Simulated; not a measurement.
Consider this model of partly ordered Al32O48 on bcc W (110). The frame is taken from a snapshot of dynamics held at 300 K (mean kinetic temperature of the stretch 323 K), run with the CHGNet potential and a short-range wall. O atoms were pushed apart under 1.9 Å during the dynamics, to hinder bonds among them. The film was packed at a set density and make-up, and crystal atoms are held in the hot stages. The stretch lasted under a few ps.

```yaml
crystal:
  lattice:
    - [9.55287, 0.00000, 0.00000]
    - [0.00000, 9.00653, 0.00000]
    - [0.00000, 0.00000, 19.72457]
  atoms:
    - { symbol: W, position: [0.16857, 0.99923, 0.02388] }
    - { symbol: W, position: [0.00856, 0.24311, 0.02550] }
    - { symbol: W, position: [0.16137, 0.50322, 0.02486] }
    - { symbol: W, position: [0.99988, 0.74900, 0.02322] }
    - { symbol: W, position: [0.48992, 0.99792, 0.02210] }
    - { symbol: W, position: [0.32813, 0.27166, 0.02096] }
    - { symbol: W, position: [0.50768, 0.49787, 0.02096] }
    - { symbol: W, position: [0.32721, 0.75103, 0.01968] }
    - { symbol: W, position: [0.83762, 0.99117, 0.02357] }
    - { symbol: W, position: [0.66513, 0.23790, 0.01336] }
    - { symbol: W, position: [0.82438, 0.48697, 0.01159] }
    - { symbol: W, position: [0.66314, 0.75310, 0.01930] }
    - { symbol: W, position: [0.00000, 0.00000, 0.12936] }
    - { symbol: W, position: [0.16666, 0.25000, 0.12936] }
    - { symbol: W, position: [0.00000, 0.50000, 0.12936] }
    - { symbol: W, position: [0.16666, 0.75000, 0.12936] }
    - { symbol: W, position: [0.33333, 0.00000, 0.12936] }
    - { symbol: W, position: [0.50000, 0.25000, 0.12936] }
    - { symbol: W, position: [0.33333, 0.50000, 0.12936] }
    - { symbol: W, position: [0.50000, 0.75000, 0.12936] }
    - { symbol: W, position: [0.66667, 0.00000, 0.12936] }
    - { symbol: W, position: [0.83333, 0.25000, 0.12936] }
    - { symbol: W, position: [0.66667, 0.50000, 0.12936] }
    - { symbol: W, position: [0.83333, 0.75000, 0.12936] }
    - { symbol: W, position: [0.16666, 0.00000, 0.24352] }
    - { symbol: W, position: [0.00000, 0.25000, 0.24352] }
    - { symbol: W, position: [0.16666, 0.50000, 0.24352] }
    - { symbol: W, position: [0.00000, 0.75000, 0.24352] }
    - { symbol: W, position: [0.50000, 0.00000, 0.24352] }
    - { symbol: W, position: [0.33333, 0.25000, 0.24352] }
    - { symbol: W, position: [0.50000, 0.50000, 0.24352] }
    - { symbol: W, position: [0.33333, 0.75000, 0.24352] }
    - { symbol: W, position: [0.83333, 0.00000, 0.24352] }
    - { symbol: W, position: [0.66667, 0.25000, 0.24352] }
    - { symbol: W, position: [0.83333, 0.50000, 0.24352] }
    - { symbol: W, position: [0.66667, 0.75000, 0.24352] }
    - { symbol: W, position: [0.00079, 0.01843, 0.34827] }
    - { symbol: W, position: [0.17269, 0.26449, 0.35495] }
    - { symbol: W, position: [0.99215, 0.51240, 0.35146] }
    - { symbol: W, position: [0.17542, 0.77214, 0.35928] }
    - { symbol: W, position: [0.33922, 0.02365, 0.35460] }
    - { symbol: W, position: [0.50322, 0.25578, 0.35208] }
    - { symbol: W, position: [0.33815, 0.50070, 0.34976] }
    - { symbol: W, position: [0.50316, 0.76086, 0.34882] }
    - { symbol: W, position: [0.67007, 0.00057, 0.35024] }
    - { symbol: W, position: [0.83279, 0.27461, 0.35764] }
    - { symbol: W, position: [0.67551, 0.50742, 0.35069] }
    - { symbol: W, position: [0.84020, 0.76516, 0.36175] }
    - { symbol: Al, position: [0.50494, 0.74572, 0.60856] }
    - { symbol: Al, position: [0.23885, 0.61776, 0.65568] }
    - { symbol: Al, position: [0.17143, 0.24434, 0.86933] }
    - { symbol: Al, position: [0.83882, 0.95297, 0.49113] }
    - { symbol: Al, position: [0.02810, 0.91415, 0.84214] }
    - { symbol: Al, position: [0.99331, 0.28651, 0.74534] }
    - { symbol: Al, position: [0.48720, 0.92157, 0.47278] }
    - { symbol: Al, position: [0.64494, 0.11054, 0.58037] }
    - { symbol: Al, position: [0.82110, 0.82565, 0.62364] }
    - { symbol: Al, position: [0.16619, 0.11979, 0.46698] }
    - { symbol: Al, position: [0.74071, 0.32041, 0.48639] }
    - { symbol: Al, position: [0.13677, 0.84768, 0.55199] }
    - { symbol: Al, position: [0.98680, 0.51836, 0.86117] }
    - { symbol: Al, position: [0.32842, 0.55888, 0.89067] }
    - { symbol: Al, position: [0.30149, 0.91761, 0.86649] }
    - { symbol: Al, position: [0.16749, 0.54232, 0.46241] }
    - { symbol: Al, position: [0.50276, 0.17584, 0.85310] }
    - { symbol: Al, position: [0.98463, 0.12233, 0.58865] }
    - { symbol: Al, position: [0.99263, 0.39008, 0.58571] }
    - { symbol: Al, position: [0.65082, 0.26507, 0.72781] }
    - { symbol: Al, position: [0.83027, 0.99115, 0.75655] }
    - { symbol: Al, position: [0.31988, 0.30008, 0.71972] }
    - { symbol: Al, position: [0.28028, 0.35417, 0.57029] }
    - { symbol: Al, position: [0.49734, 0.94649, 0.73522] }
    - { symbol: Al, position: [0.85850, 0.62507, 0.53357] }
    - { symbol: Al, position: [0.82779, 0.18104, 0.86526] }
    - { symbol: Al, position: [0.16229, 0.93368, 0.71577] }
    - { symbol: Al, position: [0.32549, 0.03359, 0.60983] }
    - { symbol: Al, position: [0.49466, 0.58482, 0.74735] }
    - { symbol: Al, position: [0.67405, 0.47995, 0.63759] }
    - { symbol: Al, position: [0.51293, 0.53624, 0.51166] }
    - { symbol: Al, position: [0.96653, 0.66922, 0.74505] }
    - { symbol: O, position: [0.33359, 0.01663, 0.70321] }
    - { symbol: O, position: [0.66145, 0.22820, 0.88757] }
    - { symbol: O, position: [0.98486, 0.28215, 0.86660] }
    - { symbol: O, position: [0.68416, 0.71248, 0.60157] }
    - { symbol: O, position: [0.49937, 0.53493, 0.60536] }
    - { symbol: O, position: [0.16267, 0.46712, 0.87966] }
    - { symbol: O, position: [0.14788, 0.05104, 0.88392] }
    - { symbol: O, position: [0.65265, 0.48427, 0.72356] }
    - { symbol: O, position: [0.81490, 0.01041, 0.59775] }
    - { symbol: O, position: [0.17784, 0.25246, 0.77080] }
    - { symbol: O, position: [0.49873, 0.95887, 0.61002] }
    - { symbol: O, position: [0.29565, 0.75577, 0.60107] }
    - { symbol: O, position: [0.00070, 0.25393, 0.65692] }
    - { symbol: O, position: [0.34653, 0.23706, 0.62998] }
    - { symbol: O, position: [0.57892, 0.26447, 0.51698] }
    - { symbol: O, position: [0.81673, 0.22957, 0.77073] }
    - { symbol: O, position: [0.47134, 0.97439, 0.83013] }
    - { symbol: O, position: [0.34203, 0.49950, 0.71439] }
    - { symbol: O, position: [0.34993, 0.23667, 0.89176] }
    - { symbol: O, position: [0.50162, 0.73256, 0.50850] }
    - { symbol: O, position: [0.97326, 0.47844, 0.77204] }
    - { symbol: O, position: [0.45688, 0.57931, 0.83274] }
    - { symbol: O, position: [0.15999, 0.47367, 0.60749] }
    - { symbol: O, position: [0.97598, 0.71458, 0.83403] }
    - { symbol: O, position: [0.65848, 0.26284, 0.63934] }
    - { symbol: O, position: [0.87813, 0.25207, 0.54096] }
    - { symbol: O, position: [0.19632, 0.87130, 0.80091] }
    - { symbol: O, position: [0.83884, 0.80320, 0.71391] }
    - { symbol: O, position: [0.71091, 0.51467, 0.49786] }
    - { symbol: O, position: [0.84435, 0.98813, 0.84807] }
    - { symbol: O, position: [0.30903, 0.74134, 0.91127] }
    - { symbol: O, position: [0.30647, 0.01193, 0.51344] }
    - { symbol: O, position: [0.65687, 0.03078, 0.73347] }
    - { symbol: O, position: [0.01091, 0.02659, 0.75018] }
    - { symbol: O, position: [0.13829, 0.25537, 0.53230] }
    - { symbol: O, position: [0.12154, 0.72894, 0.70259] }
    - { symbol: O, position: [0.02005, 0.00152, 0.51184] }
    - { symbol: O, position: [0.12583, 0.98498, 0.62264] }
    - { symbol: O, position: [0.85736, 0.50741, 0.61682] }
    - { symbol: O, position: [0.34082, 0.46875, 0.49686] }
    - { symbol: O, position: [0.97005, 0.76147, 0.58189] }
    - { symbol: O, position: [0.49852, 0.76088, 0.70376] }
    - { symbol: O, position: [0.48011, 0.25372, 0.76825] }
    - { symbol: O, position: [0.83849, 0.76362, 0.47031] }
    - { symbol: O, position: [0.66167, 0.99482, 0.49958] }
    - { symbol: O, position: [0.99248, 0.50647, 0.50465] }
    - { symbol: O, position: [0.16727, 0.74152, 0.47551] }
    - { symbol: O, position: [0.83217, 0.53992, 0.91207] }
```

Level of theory: PBE, scalar-relativistic without spin-orbit coupling (plane waves to 420 eV, PAW). Sampling: a 2×2×1 Γ-centred mesh; Fermi-Dirac width 0.1 eV; no spin polarisation.

Problem. What static pressure (without the ions' kinetic part) does the frame have on this sampling and cutoff?

Solution. 1.11 GPa

Problem. Give the DFT forces beside those of the CHGNet potential, and the mean absolute difference of the components.

Solution. 
```csv
atom,Fx,Fy,Fz,Fx CHGNet,Fy CHGNet,Fz CHGNet
W1,-0.49,0.18,-1.88,-0.22,0.28,-0.47
W2,-1.54,0.50,-1.76,-0.80,0.31,-0.58
W3,-0.05,-0.13,-1.62,0.05,-0.26,-0.60
W4,-0.47,0.00,-0.40,-0.31,0.08,-0.20
W5,0.92,0.22,-0.01,0.72,0.20,0.04
W6,1.30,-2.21,-2.11,0.61,-0.98,-0.20
W7,-0.53,0.47,0.17,-0.28,0.14,0.13
W8,0.50,-0.19,-2.28,0.39,-0.16,-0.52
W9,-0.54,0.62,-1.02,-0.50,0.28,-0.41
W10,0.06,0.35,-0.45,0.16,0.21,0.36
W11,0.77,1.62,-2.72,0.25,0.62,-0.29
W12,0.17,-0.22,0.21,0.03,-0.04,0.52
W13,-0.05,-0.30,0.97,0.07,-0.08,0.50
W14,0.29,0.07,1.42,0.33,0.05,0.69
W15,-0.58,-0.17,0.82,-0.55,-0.03,0.05
W16,-0.09,0.09,1.17,-0.05,-0.02,0.50
W17,0.10,-0.02,0.70,0.02,0.13,0.32
W18,0.04,0.01,0.10,0.18,0.00,-0.34
W19,0.20,0.36,0.50,0.26,0.13,0.17
W20,0.24,-0.04,0.38,0.13,-0.08,-0.09
W21,-0.11,0.11,0.05,-0.15,0.07,-0.15
W22,-0.22,0.09,0.21,-0.33,0.09,-0.20
W23,0.07,-0.54,0.16,0.20,-0.10,-0.23
W24,-0.25,-0.71,0.21,-0.24,-0.33,-0.06
W25,0.22,0.34,-0.49,0.22,0.04,0.03
W26,0.10,0.57,-0.65,-0.07,0.20,0.09
W27,-0.09,0.56,-0.35,-0.13,0.25,0.12
W28,0.35,0.43,-0.08,0.13,0.13,0.55
W29,0.12,0.47,-0.87,0.01,0.14,-0.12
W30,0.14,0.35,-0.72,0.12,0.08,-0.23
W31,0.25,0.17,-0.85,0.23,0.05,-0.20
W32,-0.16,0.41,-0.14,-0.28,0.15,0.28
W33,-0.02,0.05,-0.60,-0.05,0.12,-0.06
W34,0.16,0.36,-0.36,0.12,0.01,0.04
W35,0.04,0.63,-0.70,0.06,0.21,-0.43
W36,0.24,0.20,-0.76,0.38,0.04,-0.02
W37,0.26,-0.54,1.67,0.04,-0.33,0.48
W38,-0.86,-0.09,-0.95,-0.52,0.20,-0.43
W39,0.86,-0.34,0.70,0.83,0.14,-0.21
W40,-0.48,-0.77,1.45,-0.16,-0.49,0.27
W41,-0.39,-1.50,0.15,-0.14,-1.02,-0.05
W42,0.50,0.26,0.92,0.40,0.26,0.10
W43,0.34,0.64,1.04,-0.06,0.56,0.15
W44,-0.25,-0.85,1.32,-0.17,-0.22,0.49
W45,-0.25,0.82,1.54,-0.08,0.48,0.24
W46,0.66,-2.19,-1.03,0.07,-1.28,-0.28
W47,-0.82,0.23,1.70,-0.82,0.36,0.43
W48,-0.33,-0.50,1.10,-0.08,-0.25,-0.53
Al49,-1.64,1.20,-0.72,-1.53,1.02,-0.76
Al50,-0.45,-0.55,1.05,-0.28,-0.54,0.63
Al51,-0.32,1.39,-1.27,-0.35,0.91,-0.69
Al52,0.67,-0.02,-0.62,0.46,0.07,-0.74
Al53,-0.22,-0.07,-0.54,0.12,-0.06,0.06
Al54,0.48,-0.33,0.51,0.48,-0.23,0.48
Al55,-0.18,-0.68,1.26,0.07,-0.55,0.00
Al56,-1.37,0.55,-0.33,-1.11,0.35,-0.80
Al57,0.47,-0.67,2.68,0.44,-0.37,1.89
Al58,-0.20,-1.03,1.30,0.03,-0.56,0.14
Al59,0.34,0.35,-0.35,0.26,0.11,-0.83
Al60,-0.22,-1.43,-0.16,-0.18,-0.98,-0.38
Al61,-0.73,-0.29,0.06,-0.65,-0.29,0.82
Al62,0.08,-1.11,-0.35,0.01,-1.27,0.02
Al63,1.42,0.04,0.46,0.84,0.03,0.89
Al64,-0.75,0.66,1.49,-0.57,0.42,0.35
Al65,-1.03,-0.63,-0.91,-0.76,-0.57,-0.09
Al66,0.43,-1.41,0.44,0.20,-1.12,-0.05
Al67,-0.19,1.11,-0.65,-0.11,0.80,-0.61
Al68,0.20,-0.30,0.59,0.23,-0.42,0.59
Al69,-1.19,-0.31,-0.57,-0.82,-0.23,-0.24
Al70,1.25,-0.51,0.02,0.84,-0.56,0.02
Al71,0.64,0.64,-1.58,0.54,0.64,-1.84
Al72,-1.32,-0.45,0.36,-1.26,-0.41,0.30
Al73,-0.39,-0.48,0.44,-0.36,-0.49,-0.04
Al74,0.67,0.40,-0.52,0.58,0.24,-0.12
Al75,0.01,-0.65,0.03,-0.07,-0.47,0.09
Al76,0.28,0.48,0.67,0.31,0.43,0.27
Al77,0.64,-0.19,0.95,0.52,0.03,0.98
Al78,0.64,0.05,-2.05,0.60,0.20,-2.18
Al79,1.30,-0.03,0.06,0.87,-0.42,-0.38
Al80,0.01,0.01,-0.10,0.15,0.09,0.23
O81,-0.71,-0.53,0.54,-0.72,-0.37,0.56
O82,-0.77,0.17,1.60,-0.55,0.06,0.29
O83,-0.47,-0.02,1.01,-0.41,0.00,0.10
O84,2.17,0.24,-0.06,1.88,0.00,0.20
O85,-0.06,-0.80,-0.83,-0.19,-0.66,-0.38
O86,1.54,0.35,1.04,0.96,0.29,0.03
O87,0.08,-1.91,1.93,0.01,-1.15,0.70
O88,-0.80,-0.55,1.41,-0.80,-0.48,1.35
O89,0.27,0.35,0.15,0.13,0.54,0.35
O90,-0.31,0.56,0.52,-0.14,0.52,0.13
O91,2.03,1.35,-1.22,1.72,0.91,-0.80
O92,0.20,0.83,-0.38,0.10,0.65,-0.16
O93,-0.06,0.12,-0.75,-0.10,0.06,-0.57
O94,-0.06,-0.42,0.66,-0.06,-0.31,0.78
O95,-0.58,-0.66,0.25,-0.22,-0.67,0.78
O96,-0.24,-0.37,-0.11,-0.34,-0.31,-0.37
O97,-0.98,0.68,0.76,-0.66,0.38,0.04
O98,-1.25,-0.09,-0.96,-1.03,-0.06,-0.77
O99,0.15,0.60,1.49,0.21,0.42,-0.09
O100,-0.58,1.45,-1.08,-0.49,0.93,-0.07
O101,-0.17,0.39,-1.63,-0.15,0.46,-1.52
O102,0.67,-0.43,-0.21,0.75,-0.27,-0.93
O103,0.42,1.19,1.16,0.32,1.03,1.07
O104,0.48,1.37,0.35,0.28,0.97,-0.56
O105,0.15,0.62,0.51,0.07,0.52,0.63
O106,-1.09,-0.08,-0.66,-0.26,-0.03,0.08
O107,0.12,-0.72,-0.40,0.10,-0.75,-0.70
O108,0.38,0.21,0.35,0.33,0.12,0.24
O109,-1.43,-0.14,-0.29,-0.78,0.10,0.40
O110,0.87,-0.44,0.75,0.53,-0.30,-0.15
O111,-0.59,2.61,1.41,-0.34,2.39,-0.16
O112,0.34,-0.30,0.26,0.02,-0.38,0.98
O113,0.52,1.05,-0.61,0.52,0.97,-0.47
O114,-0.17,-0.28,0.04,-0.11,-0.14,-0.07
O115,0.40,-0.50,0.34,-0.06,-0.28,0.85
O116,-0.53,-0.40,-0.12,-0.44,-0.41,-0.10
O117,0.24,0.37,-1.56,0.28,0.14,-0.32
O118,0.97,0.97,0.20,0.95,0.69,0.28
O119,-0.62,0.02,-0.01,-0.64,0.07,0.08
O120,-1.45,-0.57,-0.14,-0.67,-0.44,0.88
O121,-0.07,-0.20,-0.45,0.11,-0.20,-0.22
O122,-0.15,-0.89,0.96,-0.09,-0.76,0.81
O123,0.43,0.08,-0.23,0.30,0.17,-0.52
O124,-0.12,0.65,-2.37,-0.20,0.36,-0.30
O125,-1.24,0.23,-0.79,-1.25,0.19,0.21
O126,1.87,-0.33,-1.44,0.98,-0.34,-0.17
O127,0.27,-0.17,-1.63,0.24,0.09,-0.37
O128,0.23,-1.24,2.77,0.43,-0.86,0.32
```
(forces in eV/Å)
Mean absolute difference 0.330 eV/Å against an r.m.s. DFT component of 0.83 eV/Å.
